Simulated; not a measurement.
Consider TiC in the rock salt structure (space group Fm-3m, No. 225; a = 4.3285 Å; relaxed with 0.1 eV smearing).

Structures relaxed with r2SCAN, no spin-orbit coupling, earlier PAW set.

Base:

Simulated powder pattern, Co Kα, λ = 1.79026 Å (kinematic, ideal powder, no thermal factors, no anomalous dispersion; the 10 strongest lines at most, above 2 %, up to 2θ = 90°):

```
2θ (°)  I/Imax (%)    hkl
------  ----------  -----
41.98           88  (111)
48.86          100  (200)
71.59           57  (220)
86.61           32  (311)
```

Now apply this change: the cell is scaled by 1.0302 in all directions; the atoms relax in the strained cell.

Question: Where do the lines fall after the change?

Answer: 
Simulated powder pattern, Co Kα, λ = 1.79026 Å (kinematic, ideal powder, no thermal factors, no anomalous dispersion; the 10 strongest lines at most, above 2 %, up to 2θ = 90°):

```tsv
2θ (°)	d (Å)	I/Imax (%)	hkl
40.69	2.575	86	(111)
47.34	2.230	100	(200)
69.19	1.577	57	(220)
83.48	1.345	32	(311)
88.11	1.287	19	(222)
```

The indices refer to the base's conventional cell; one index is shown for lines that coincide.

Whether these cells are dynamically stable was not tested. All final runs are without spin polarisation.
